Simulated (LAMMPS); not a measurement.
Atomistic model of a symmetric tilt boundary about [001] in Al (fcc), boundary plane (310) of one grain on (3-10) of the other.

Level of theory: classical force field (static), pair style eam/alloy, file NiAlH_jea.eam.alloy (LAMMPS).

Starting crystal:

```cif
data_Al4
_chemical_formula_sum 'Al4'
_space_group_name_H-M_alt 'Fm-3m'
_space_group_IT_number 225
_space_group_name_Hall '-F 4 2 3'
_cell_length_a 4.05000
_cell_length_b 4.05000
_cell_length_c 4.05000
_cell_angle_alpha 90.000
_cell_angle_beta 90.000
_cell_angle_gamma 90.000
loop_
_atom_site_label
_atom_site_type_symbol
_atom_site_symmetry_multiplicity
_atom_site_Wyckoff_symbol
_atom_site_fract_x
_atom_site_fract_y
_atom_site_fract_z
_atom_site_occupancy
Al1 Al 4 a 0.00000 0.00000 0.00000 1
```

### Question
Give the excess volume, the disorientation (full cubic symmetry), the boundary energy (lowest found) as this potential yields it.

### Answer
excess volume: 0.42 Å; disorientation (full cubic symmetry): 36.87 °; boundary energy (lowest found): 0.220 J/m².

Caution: the potential EAM-type NiAlH_jea.eam.alloy is made for Ni, Ni3Al and hydrogen in them.
